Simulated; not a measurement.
Abridged output:

```
Relaxation: its limit of steps is 50 (relax.max_steps)
Pseudopotential: N, paw, valence charge 5
Pseudopotential: Hf, paw, valence charge 26
Crystal: 2 atoms, lattice volume = 22.959 Å³
Basis set: ecut = 500 eV, 565 PW (Γ), exchange–correlation on 96×96×96 points (64 copies of the dense FFT grid, shifted against one another)
Bands: 20, of which v1, the nominal top of the filled ones, is band 16 counted from 1 (15 counted from 0)
Symmetry: 2 space group operations
k-points: 2920 of 5832
Functional: x = r2scan, c = r2scan; τ floored in thin density (d = 2e-4 eV/Å³)
SCF iter   1: F=—  HF=-16121.557306 eV  |F-HF|=—  |Δ(HF+E_count)|=         —  Δρ=1.16e-2  dr2=2.68e-2  dr2_τ=1.41e-1  ethr=1.77e-3  ⟨swp⟩=4.7  Hψ=231708  notcnv=0
SCF iter   2: F=—  HF=-16121.613374 eV  |F-HF|=—  |Δ(HF+E_count)|=   5.61e-2  Δρ=7.63e-3  dr2=1.50e-2  dr2_τ=8.23e-4  ethr=8.65e-5  ⟨swp⟩=2.0  Hψ=139676  notcnv=0  defer=484
SCF 1 converged in 10 iterations: F = -16121.611728 eV  dr2 = 1.61e-11
relax step   1: F+E_penalty+E_count = -16121.61172804 eV  Δ(F+E_penalty+E_count) = +0.000e0 eV  max|allowed force component| = 0.000e0 eV/Å  Δτ_max = 0.0000 Å  (10 SCF iters, accepted)
Crystal: 2 atoms, lattice volume = 22.959 Å³
SCF iter   1: F=—  HF=-16121.611728 eV  |F-HF|=—  |Δ(HF+E_count)|=         —  Δρ=3.53e-7  dr2=1.61e-11  dr2_τ=8.69e-12  ethr=1.00e-12  ⟨swp⟩=1.2  Hψ=248702  notcnv=0  defer=478
SCF iter   2: F=-16121.611728 eV  HF=-16121.611728 eV  |F-HF|=0.00e0  |Δ(HF+E_count)|=  7.28e-12  Δρ=2.50e-7  dr2=7.26e-12  dr2_τ=4.92e-13  ethr=1.00e-12  ⟨swp⟩=4.0  Hψ=187424  notcnv=0
SCF 2 converged in 2 iterations: F = -16121.611728 eV  dr2 = 7.26e-12
SCF converged after 2 iterations
Free energy (F): -16121.611728 eV
Internal energy: -16121.606804 eV  (E = F + TS)
E sigma→0 (E₀):  -16121.609266 eV
Entropy (-TS):   -0.004924 eV (-2.462 meV/atom)
Fermi energy:    24.129148 eV
--- Forces (eV/Å), atoms counted from 1 ---
  atom   1  N      0.00000000     0.00000000     0.00000000
  atom   2  Hf     0.00000000     0.00000000     0.00000000
--- Stress (GPa, compression-positive) ---
        2.295143      -1.748785       3.546346
       -1.748786       6.757549       4.039228
        3.546346       4.039228      -0.681845
  P = ⅓ Tr σ = 2.7903 GPa (27.903 kbar)
--- Relaxed structure (1 steps of the walk, 1 accepted, 0 SCFs on fresh bases) ---
  atoms:
    - { symbol: N, position: [0.0, 0.0, 0.0] }
    - { symbol: Hf, position: [0.5, 0.4999999999999999, 0.5] }
```

Q: What was computed, and what are the main results?

A: HfN, 2 atoms in the cell, with r2SCAN, no spin-orbit coupling. The last SCF converged to F = -16121.611728 eV, or -8060.8059 eV per atom, at a pressure of 2.79 GPa. The total energy compares only with runs of the same code, potentials and settings.

Without a gap, meshes like the base's 18×18×18 leave anisotropic stresses uncertain by several tenths of a GPa, and small strain energies with them. The cells carry an imposed strain or load. No phonon test of stability was made. All final runs are without spin polarisation. The cell was made from HfN in the rock salt structure (space group Fm-3m, No. 225) by this change: strain tensor (xx, yy, zz, yz, xz, xy) = (−0.21, −1.08, +0.43, −1.55, −1.38, +0.69) %.

Keys are those of the program.
